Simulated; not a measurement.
## A computed series for Ru: response to strain

Start from Ru in the hcp (Mg type) structure (space group P6_3/mmc, No. 194; relaxed with 0.1 eV smearing).

```
Ru
1.0
    2.70429     0.00000     0.00000
   -1.35214     2.34198     0.00000
    0.00000     0.00000     4.26291
Ru
2
Cartesian
  1.35214   0.78066   3.19718
  0.00000   1.56132   1.06573
```

Cartesian axes are those of the cell as printed.

Strains are applied to the cell and any free atomic positions relax; under biaxial strain the out-of-plane vector relaxes too.

Computed with DFT with r2SCAN, PAW potentials and a 500 eV plane-wave cutoff, no spin-orbit coupling.

Notes on the quantities. in-plane stress: mean in-plane stress (compression positive).

```tsv
variant	out-of-plane strain	in-plane stress
biaxial strain +0.50 %, plane normal [001], relaxed out of plane	-0.27 %	-3.4 GPa
biaxial strain +1.00 %, plane normal [001], relaxed out of plane	-0.54 %	-6.6 GPa
biaxial strain +1.50 %, plane normal [001], relaxed out of plane	-0.82 %	-9.6 GPa
biaxial strain +2.00 %, plane normal [001], relaxed out of plane	?	-12.4 GPa
biaxial strain +2.50 %, plane normal [001], relaxed out of plane	-1.36 %	?
biaxial strain +3.00 %, plane normal [001], relaxed out of plane	-1.64 %	-17.4 GPa
```

Problem. Fill in the withheld entries from the trend.

Solution. 
- biaxial strain +2.00 %, plane normal [001], relaxed out of plane, out-of-plane strain: -1.09 %
- biaxial strain +2.50 %, plane normal [001], relaxed out of plane, in-plane stress: -15.0 GPa

Whether these cells are dynamically stable was not tested. All final runs are without spin polarisation.
